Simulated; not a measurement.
Al (fcc), Σ9 (114) [1-10] symmetric tilt. One Fe atom replaces one Al atom in a bicrystal of 34 atoms (one solute to 35 Å² of one boundary, a high coverage); atoms relaxed, cell held. Energies count from the site farthest from both boundaries, which lies only 3.9 Å away; negative means that the solute is drawn to the site. The cell is neutral. k-points: Γ-centred 3×11×2 mesh; occupations: Fermi-Dirac, 0.10 eV; spin-polarised, moments started parallel. No spin-orbit coupling.

Sites tried, by distance from the nearest boundary plane (Å): 0.00, 0.00, 1.35, 1.38.

Question: Does Fe segregate by PBE, and with what energy at each site?

Answer: 0.00 Å: -0.29 eV; 0.00 Å: 0.92 eV; 1.35 Å: 0.01 eV; 1.38 Å: -0.13 eV. The most favoured site tried binds it by 0.29 eV.
